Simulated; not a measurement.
# Tm under a change: 3 layers

The parent structure is Tm in the hcp (Mg type) structure (space group P6_3/mmc, No. 194; a = 3.668 Å, c = 5.969 Å; ferromagnetic). Axes: x lies along a and z along c of the hexagonal cell.

Perturbation: a free-standing slab of 3 layers (3 atoms, 1 a layer) is cut normal to the z axis, with 15 Å of vacuum and the in-plane cell held at bulk.

Calculations: PBE, no SOC. Settings: 15×15×1 k-points, 0.05 eV Fermi–Dirac smearing, for the changed cell.

The layer's space group (with vacuum) comes out as P-6m2 (No. 187) and the shortest interatomic distance decreases by 0.063 Å, from 3.660 Å to 3.597 Å. The magnetic state stays ferromagnetic and the largest site moment decreases by 0.07 μB (1.18 μB → 1.11 μB). The excess energy per area of both faces (slab less bulk energy over the cell's area: twice a surface energy) amounts to 1.27 J/m² (uncertain by up to 0.04 J/m²) and the thickness between the outermost nuclei is 5.81 Å.

Cost of the whole job for the changed cell (relaxation, final SCF and bands): roughly 8 core-minutes.

Other magnetic orders, which the real material may have, were not ruled out. Open 4f shells without U are poorly described, and the f state was not checked. The excess energy carries the mismatch between the slab's and the bulk's meshes. No phonon test of stability was made.
